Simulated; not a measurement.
Migration barriers of vacancies in chalcogenides: PBE bands (plane waves to 420 eV, PAW, climbing-image NEB) beside r2SCAN single points (500 eV) at the PBE geometries. Forward barriers of single hops from the lowest site run, static nuclei, no finite-size correction. The rows are a random draw from the bands that converged and passed our checks of state and shape. Saddle orders were checked for a part of the study's bands only and are not shown. Vacancies start on their lattice site; split forms were not set up. Charge states are imposed. Spin-orbit coupling is left out.

```json
[
 {"Defect": "Se vacancy in zinc-blende ZnSe, charge +2", "Route": "a nearby Se jumps into the vacancy", "Hop (Å), direction in the unit cell": "4.12 along (0.00, -0.51, -0.51)", "End over start, densest mesh run (eV)": "0.00", "Cell and PBE mesh": "64 sites, one k-point at (0.250, 0.250, 0.250)", "r2SCAN k-points": "same mesh", "PBE (eV)": "1.50"},
 {"Defect": "Pb vacancy in rock-salt PbS, charge -2", "Route": "a nearby Pb jumps into the vacancy", "Hop (Å), direction in the unit cell": "4.00 along (0.00, -0.47, -0.47)", "End over start, densest mesh run (eV)": "0.00", "Cell and PBE mesh": "64 sites, one k-point at (0.250, 0.250, 0.250)", "r2SCAN k-points": "same mesh", "PBE (eV)": "1.27"},
 {"Defect": "S vacancy in monolayer 1H WS2, charge 0", "Route": "a nearby S jumps into the vacancy", "Hop (Å), direction in the unit cell": "3.01 along (-0.95, 0.00, 0.00)", "End over start, densest mesh run (eV)": "0.00", "Cell and PBE mesh": "48 sites, Γ", "r2SCAN k-points": "same mesh", "PBE (eV)": "2.87"},
 {"Defect": "Zn vacancy in zinc-blende ZnS, charge -2", "Route": "a nearby Zn jumps into the vacancy", "Hop (Å), direction in the unit cell": "3.70 along (0.00, 0.48, -0.48)", "End over start, densest mesh run (eV)": "0.00", "Cell and PBE mesh": "64 sites, Γ", "r2SCAN k-points": "same mesh", "PBE (eV)": "1.28"},
 {"Defect": "Cu vacancy in kesterite Cu2ZnSnS4, charge -1", "Route": "a nearby Cu jumps into the vacancy", "Hop (Å), direction in the unit cell": "3.79 along (0.00, -0.49, -0.25)", "End over start, densest mesh run (eV)": "0.01", "Cell and PBE mesh": "64 sites, one k-point at (0.250, 0.250, 0.250)", "r2SCAN k-points": "same mesh", "PBE (eV)": "1.04"},
 {"Defect": "S vacancy in monolayer 1H MoS2, charge 0", "Route": "a nearby S jumps into the vacancy", "Hop (Å), direction in the unit cell": "3.02 along (-0.95, 0.00, 0.00)", "End over start, densest mesh run (eV)": "0.00", "Cell and PBE mesh": "48 sites, Γ", "r2SCAN k-points": "same mesh", "PBE (eV)": "2.37"}
]
```

Q: What does r2SCAN give for each row, and how does it differ from PBE over these rows?

A: In the order of the rows: 1.69, 1.28, 3.13, 1.33, 1.06, 2.58 eV. Against PBE it lies higher in 4 of 6 rows and lower in 0 (differences over 0.03 eV). The mean difference is +0.12 eV (median +0.12) and the mean size 0.12 eV; the largest, +0.26 eV, is in row 3.
